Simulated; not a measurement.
# RuP2, pressure series

The reference is RuP2 (space group Pnnm, No. 58).

RuP2 has the orthorhombic space group Pnnm (No. 58), Pearson symbol oP6. Conventional cell: a = 5.1027 Å, b = 5.8686 Å, c = 2.8620 Å, α = 90.00°, β = 90.00°, γ = 90.00°. P on 4g is surrounded by 1 P at 2.239 Å and 3 Ru at 2.334–2.362 Å. Ru on 2a is coordinated by 6 P at 2.334–2.362 Å and 2 Ru at 2.862 Å. (Neighbours: up to the widest gap in distance over summed covalent radii, below 1.35, at either atom; cation-cation and far metal-metal contacts left out.)

Cell and atoms are relaxed at each pressure.

Computed with PBEsol (plane waves to 420 eV, PAW, scalar-relativistic without spin-orbit coupling).

Two rows of this table had their results exchanged by mistake.

```json
[
 {"pressure": "pressure −2 GPa", "volume per atom (Å³)": "14.43", "shortest distance (Å)": "2.247", "band gap": "0.48 eV"},
 {"pressure": "pressure −1 GPa", "volume per atom (Å³)": "14.35", "shortest distance (Å)": "2.243", "band gap": "0.48 eV"},
 {"pressure": "pressure 0.3 GPa", "volume per atom (Å³)": "14.26", "shortest distance (Å)": "2.238", "band gap": "0.47 eV"},
 {"pressure": "pressure 0.7 GPa", "volume per atom (Å³)": "14.24", "shortest distance (Å)": "2.236", "band gap": "0.46 eV"},
 {"pressure": "pressure 1.5 GPa", "volume per atom (Å³)": "13.67", "shortest distance (Å)": "2.204", "band gap": "0.41 eV"},
 {"pressure": "pressure 3 GPa", "volume per atom (Å³)": "14.08", "shortest distance (Å)": "2.227", "band gap": "0.44 eV"},
 {"pressure": "pressure 5 GPa", "volume per atom (Å³)": "13.96", "shortest distance (Å)": "2.220", "band gap": "0.43 eV"},
 {"pressure": "pressure 7.5 GPa", "volume per atom (Å³)": "13.81", "shortest distance (Å)": "2.212", "band gap": "0.41 eV"},
 {"pressure": "pressure 10 GPa", "volume per atom (Å³)": "14.18", "shortest distance (Å)": "2.233", "band gap": "0.46 eV"}
]
```

Task: Which two?

Result: The rows for pressure 1.5 GPa and pressure 10 GPa: the volume has to fall steadily with pressure, so 14.18 Å³ belongs to pressure 1.5 GPa and 13.67 Å³ to pressure 10 GPa.

Load acts through the strain it causes; cell and atoms are relaxed under it. No phonon test of stability was made. No other phases were tried under pressure.

The program is a quantum-chemistry and plane-wave code.
